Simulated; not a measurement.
**A direct hop of interstitial Na in monoclinic ZrO2, charge state +1**

Consider interstitial Na in monoclinic ZrO2, charge state +1. Computed with PBE, PAW (plane waves to 420 eV).

324-site cell at the relaxed PBE lattice, the Γ point alone, smearing 0.01 eV, spin-restricted, no finite-size correction. No zero-point or tunnelling terms. The charge state is imposed; whether it is stable for some Fermi level was not computed. Sites that were not tried may lie lower.

Barriers: single points on a 2×2×2 k-point mesh shifted by half a step at the bands' geometries.

| Route | Start site over the lowest site run (eV) | Hop (Å) | Forward barrier (eV) | Backward barrier (eV) | Neighbours at the start | Neighbours at the saddle | Saddle order | Forward, on the band's own sampling (eV) |
|---|---|---|---|---|---|---|---|---|
| one Na atom jumps by itself | 0.00 | 3.46 | 2.53 | 2.53 | O at 2.06, O at 2.08, O at 2.17, O at 2.25, O at 2.32; Zr at 2.50 Å | O at 1.94, O at 1.97, O at 2.09, O at 2.11; Zr at 2.41 Å | not checked | 2.53 |

Paths come from nudged elastic bands with a climbing image.
